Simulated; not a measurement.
Where the default PAW files enter, the runs use the earlier of the program's two default sets.

Consider the following.

```
CELL_PARAMETERS angstrom
      2.69349     0.00000     0.00000
      0.00000     4.23317     0.00000
      0.00000     0.00000     4.23317
ATOMIC_POSITIONS crystal
  Si 0.50000 0.50000 0.50000
  Si 0.00000 0.00000 0.00000
  O  0.00000 0.69316 0.69316
  O  0.00000 0.30684 0.30684
  O  0.50000 0.19316 0.80684
  O  0.50000 0.80684 0.19316
```

Space group of this cell: P4_2/mnm, rutile. The cell is taken as given; by r2SCAN its mean pressure is -9.7 GPa.

The current runs along the normal of the first two printed vectors, which is the (100) plane in the conventional rutile setting, where the short axis is c. All runs by the program, plane waves and PAW, without spin-orbit coupling; the base is r2SCAN.

```csv
run,mean pressure (GPa),gap (eV),mid-gap κ (1/Å)
base,-9.7,5.97,0.413
all lengths scaled by 0.98,10.7,7.10,0.457
all lengths scaled by 1.02,-25.2,4.94,0.368
lda in place of r2scan,-14.1,___,___
"lengths across the current scaled by 0.98, ions clamped",3.9,___,___
"lengths across the current scaled by 1.02, ions clamped",-20.9,5.23,0.382
"lengths along the current scaled by 0.97, ions clamped",-0.8,6.45,0.436
"lengths along the current scaled by 1.03, ions clamped",-17.2,___,___
pbesol in place of r2scan,-6.7,4.99,0.380
```

Task: What belongs in the gaps?

Result: 
- lda in place of r2scan, gap (eV): 5.01
- lda in place of r2scan, mid-gap κ (1/Å): 0.386
- lengths across the current scaled by 0.98, ions clamped, gap (eV): 6.75
- lengths across the current scaled by 0.98, ions clamped, mid-gap κ (1/Å): 0.441
- lengths along the current scaled by 1.03, ions clamped, gap (eV): 5.49
- lengths along the current scaled by 1.03, ions clamped, mid-gap κ (1/Å): 0.390
